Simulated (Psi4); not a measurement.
Psi4 1.11, BP86/def2-svp: Ga(H)(OH)2(NH3) (N.[OH][GaH][OH]), 10 atoms. The geometry is a generated start, not checked to be a minimum at this level.

| Item | Result |
|---|---|
| task | energy |
| method | bp86 |
| basis | def2-svp |
| memory | 3 GB |
| maxiter | 100 |
| keys of the molecule block | symmetry c1 |
| scf_type | df (default) |
| e_convergence | 1e-06 (default) |
| d_convergence | 1e-06 (default) |
| dft_radial_points | 75 (default) |
| dft_spherical_points | 302 (default) |
| basis functions | 104 |
| grid points | 216442 |

```xyz
10

Ga    -0.4036     0.0067     0.7021
H     -1.5638    -0.8849     1.1085
O      1.2093    -0.3777     1.2653
H      1.5945    -0.1700     2.1109
O     -0.6612     1.7103     0.3974
H     -1.4553     2.2334     0.4184
N      0.1833    -0.5828    -1.2786
H     -0.4382    -0.4936    -2.0758
H      0.5817    -1.5197    -1.2621
H      0.9533     0.0783    -1.3862
```

With the defaults (diis = true, scf_initial_accelerator = adiis, damping_percentage = 0, diis_start = 1, guess = auto, which took SAD, level_shift = 0, level_shift_cutoff = 0.01, diis_max_vecs = 10, soscf = false) it converges in 11 SCF iterations. One run each on 2 threads, with these changes:
- level_shift = 0.5, level_shift_cutoff = 0.001
- diis_max_vecs = 3
- guess = sap
- guess = sadno
- diis = false, scf_initial_accelerator = none, damping_percentage = 60
- soscf = true
- guess = core
- scf_initial_accelerator = ediis
- diis_start = 4

**Question.** Which of these changes keep the SCF from converging, or lead it to another solution?

**Answer.** No convergence: diis = false, scf_initial_accelerator = none, damping_percentage = 60 (the run ends without SCF convergence in 100 iterations). The rest reach the solution of the defaults.

| setting | SCF iterations | JK calls | end |
|---|---|---|---|
| soscf = true | 8 | 24 | same solution |
| the defaults | 11 | 12 | same solution |
| scf_initial_accelerator = ediis | 11 | 12 | same solution |
| guess = sadno | 11 | 11 | same solution |
| guess = sap | 11 | 11 | same solution |
| level_shift = 0.5, level_shift_cutoff = 0.001 | 12 | 13 | same solution |
| guess = core | 16 | 16 | same solution |
| diis_max_vecs = 3 | 19 | 20 | same solution |
| diis_start = 4 | 20 | 21 | same solution |
| diis = false, scf_initial_accelerator = none, damping_percentage = 60 | 100 | 101 | no convergence |

An SOSCF iteration holds several JK calls; a Hückel guess adds calls on atoms. 1 further run of the study ended by our limits or in an error and is left out.
